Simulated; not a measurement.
The parent structure is PbS (space group P6_3/mmc, No. 194; a = 4.9507 Å, c = 5.9159 Å).

Calculations: PBEsol (PAW, scalar-relativistic without spin-orbit coupling).

One change was made to it. Results:

| quantity | base | after |
|---|---|---|
| band gap | 1.29 eV | 0.66 eV |
| electron mass (principal values) | – | 0.48, 0.54, 2.8 mₑ |
| volume per atom | 31.39 Å³ | 25.44 Å³ |
| width of the top valence band | 2.02 eV | 3.15 eV |

Question: Which change produced these results?
A. P = −2 GPa
B. P = 15 GPa
C. P = −1 GPa
D. P = 50 GPa

Answer: B, P = 15 GPa. For comparison, the band gap in the other runs: P = 50 GPa gives zero; P = −1 GPa gives 1.33 eV; P = −2 GPa gives 1.36 eV.

Spin-orbit coupling is missing from the scalar runs, and it is large for Pb. Masses are band curvatures over ±0.01 Å⁻¹ around the edge. The runs under pressure started in P6_3/mmc, so their stability against distortions is untested. The base started in P6_3mc and relaxed to P6_3/mmc at this level. This is a hypothetical structure of PbS, which has the rock-salt structure at ambient pressure. A zero or small gap at this level can be the functional's error rather than a property of the material.
